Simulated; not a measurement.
An unnamed-code run: Ir with a change (tensor shear ε_xy = +0.57 %); PBE in the unnamed code (plane waves to 420 eV, PAW, no SOC).

Input:

Unnamed-code input:
```yaml
crystal:
  lattice:
    - [0.0110339762, 1.9357852934, 1.9357852934]
    - [1.9357852934, 0.0110339762, 1.9357852934]
    - [1.9468192696, 1.9468192696, 0]
  atoms:
    - { symbol: Ir, position: [0, 0, 0] }
basis: { ecutwfc: 420, ecutrho_ratio: 4, xc_grid: 2, fft_grid_basis: typed }
kpoints: { mp_grid: { grid: [29, 29, 29] } }
hamiltonian:
  xc: pbe
  dispersion: none
  pseudopotentials: { kind: paw }
scf: { occupations: { method: fermi_dirac, width: 0.1 }, convergence: { dr2_threshold: 0.0000000001 } }
relax: { f_tol: 0.005, max_steps: 50 }
output: { forces: true, stress: true }
checkpoint: { write: state.ck, write_every: 1000 }
```

Output:

```
Relaxation: its limit of steps is 50 (relax.max_steps)
WARN dft: RAYON_NUM_THREADS=1 ignored (pool sized by the plan → 1); use --threads N
Pseudopotentials: kind: paw
Pseudopotential: Ir, paw, valence charge 17
Functional definition: PBE
Crystal: 1 atoms, lattice volume = 14.507 Å³
Basis set: ecut = 420 eV, 283 PW (Γ), exchange–correlation on 40×40×40 points (8 copies of the dense FFT grid, shifted against one another)
Bands: 13, of which v1, the nominal top of the filled ones, is band 9 counted from 1 (8 counted from 0)
Symmetry: 8 space group operations
Space group: Immm (ITA 71), of the structure as read, at distance tolerance 2.4e-5 Å
k-points: 3375 of 24389
Initial density: superposition of atomic densities (neutral atoms: chi_scale 0, normalization atom), corrected by the library's trained network
Initial wavefunctions: pseudopotential atomic-orbital guess
Eigensolver: davidson
Functional: x = pbe(κ = 0.804, μ = 0.2195149727645171), c = pbe(β = 0.06672455060314922)
SCF iter   1: F=—  HF=-11935.322859 eV  |F-HF|=—  |Δ(HF+E_count)|=         —  Δρ=3.91e-3  dr2=2.87e-4  ethr=1.77e-3  ⟨swp⟩=5.0  Hψ=220411  notcnv=0
all-band conjugate gradients solve this SCF's bands
preconditioner: auto → none
SCF iter   2: F=—  HF=-11935.323491 eV  |F-HF|=—  |Δ(HF+E_count)|=   6.32e-4  Δρ=2.21e-3  dr2=9.91e-5  ethr=1.69e-6  ⟨swp⟩=2.4  Hψ=93211  notcnv=0
SCF iter   3: F=—  HF=-11935.323866 eV  |F-HF|=—  |Δ(HF+E_count)|=   3.75e-4  Δρ=5.05e-4  dr2=3.55e-5  ethr=5.83e-7  ⟨swp⟩=2.0  Hψ=59328  notcnv=0
SCF iter   4: F=—  HF=-11935.323854 eV  |F-HF|=—  |Δ(HF+E_count)|=   1.16e-5  Δρ=1.66e-4  dr2=2.60e-6  ethr=2.09e-7  ⟨swp⟩=2.5  Hψ=60789  notcnv=0
SCF iter   5: F=—  HF=-11935.323853 eV  |F-HF|=—  |Δ(HF+E_count)|=   1.29e-6  Δρ=5.75e-5  dr2=2.06e-7  ethr=1.53e-8  ⟨swp⟩=2.0  Hψ=56973  notcnv=0
SCF iter   6: F=—  HF=-11935.323853 eV  |F-HF|=—  |Δ(HF+E_count)|=   1.64e-7  Δρ=2.40e-6  dr2=6.61e-10  ethr=1.21e-9  ⟨swp⟩=2.1  Hψ=55587  notcnv=0
SCF iter   7: F=—  HF=-11935.323853 eV  |F-HF|=—  |Δ(HF+E_count)|=  1.55e-10  Δρ=1.06e-6  dr2=1.17e-10  ethr=1.00e-12  ⟨swp⟩=4.2  Hψ=140996  notcnv=0
SCF iter   8: F=-11935.323853 eV  HF=-11935.323853 eV  |F-HF|=5.46e-12  |Δ(HF+E_count)|=  4.00e-11  Δρ=4.08e-7  dr2=1.73e-11  ethr=1.00e-12  ⟨swp⟩=4.0  Hψ=125068  notcnv=0
SCF 1 converged in 8 iterations: F = -11935.323853 eV  dr2 = 1.73e-11
relax step   1: F+E_penalty+E_count = -11935.32385299 eV  Δ(F+E_penalty+E_count) = +0.000e0 eV  max|allowed force component| = 0.000e0 eV/Å  Δτ_max = 0.0000 Å  (8 SCF iters, accepted)
SCF converged after 8 iterations
Free energy (F): -11935.323853 eV
Harris-Foulkes:  -11935.323853 eV  (|F-HF|=5.46e-12)
Internal energy: -11935.292790 eV  (E = F + TS)
E sigma→0 (E₀):  -11935.308322 eV
Entropy (-TS):   -0.031062 eV (-31.062 meV/atom)
Fermi energy:    25.003347 eV
--- Per-component energies (eV) ---
  E_band       = -94.129839
  E_kinetic    = 622.422846
  E_local      = -1092.583416  (includes V_loc(G=0)·N_el)
  E_nonlocal   = 72.532948
  E_hartree    = 417.585631
  E_xc         = -267.827723
  E_vxc        = -299.909953  (∫ρ·V_xc dr)
  E_paw        = -9223.327229  (= ΣΔE_a)
  E_vpaw       = -231.763716  (= ΣTr[D̂ρ^β])
  E_aug_tail   = 0.000054  (compensation charges beyond the density's cutoff)
  E_ewald      = -2464.095901
  E_smearing   = -0.031062  (= −TS)
  E_closure    = 0.000000  (closes the sum)
  Σ components = -11935.323853   (vs F -11935.323853, Δ=0.00e0)
  [band-id]    e_kinetic+e_local+e_nonlocal+2·e_hartree+e_vxc+e_vpaw+e_augmentation_tail = -94.129976   (vs E_band -94.129839, Δ=-1.38e-4)
--- Forces (eV/Å), atoms counted from 1 ---
  atom   1  Ir     0.00000000     0.00000000    -0.00000000
  max |Σ_I F_I| component: 6.16e-33 eV/Å
--- Stress (GPa, compression-positive) ---
        0.092852      -2.919267      -0.000000
       -2.919267       0.092852       0.000000
       -0.000000       0.000000      -0.003637
  P = ⅓ Tr σ = 0.0607 GPa (0.607 kbar)
  The stress holds the Pulay correction. Without it, at fixed plane waves, as pw.x and ABINIT print it: P = -0.0204 GPa
  The stress includes an estimate of the error left by incomplete SCF convergence (largest component 0.0006 GPa).
--- Band table ---
  band table: none
--- Relaxed structure (1 steps of the walk, 1 accepted, 0 SCFs on fresh bases) ---
  F+E_penalty+E_count = -11935.32385299 eV   max|allowed force component| = 0.000e0 eV/Å
  atoms:
    - { symbol: Ir, position: [0.0, 0.0, 0.0] }
```

The cells carry an imposed strain or load. Stability against distortions was not tested. The final runs are not spin-polarised. The cell was made from Ir in the fcc (Cu type) structure (space group Fm-3m, No. 225) by this change: tensor shear ε_xy = +0.57 %.
